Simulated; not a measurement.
## Response to strain in Pd

Consider Pd in the fcc (Cu type) structure (space group Fm-3m, No. 225; a = 3.8414 Å; relaxed with 0.1 eV smearing). Axes: x, y, z lie along the cube axes.

Strains are applied to the cell and any free atomic positions relax; under biaxial strain the out-of-plane vector relaxes too.

The values are results of LDA, scalar-relativistic without spin-orbit coupling, not measurements.

Candidates:
(a) biaxial strain −0.50 %, plane normal [001], relaxed out of plane
(b) biaxial strain −3.00 %, plane normal [001], relaxed out of plane
(c) biaxial strain −2.50 %, plane normal [001], relaxed out of plane
(d) biaxial strain −1.00 %, plane normal [001], relaxed out of plane

### Question
Order them by out-of-plane strain, lowest first.

### Answer
(a) biaxial strain −0.50 %, plane normal [001], relaxed out of plane (+0.74 %), (d) biaxial strain −1.00 %, plane normal [001], relaxed out of plane (+1.47 %), (c) biaxial strain −2.50 %, plane normal [001], relaxed out of plane (+3.68 %), (b) biaxial strain −3.00 %, plane normal [001], relaxed out of plane (+4.41 %)

No phonon test of stability was made. The final runs are not spin-polarised.
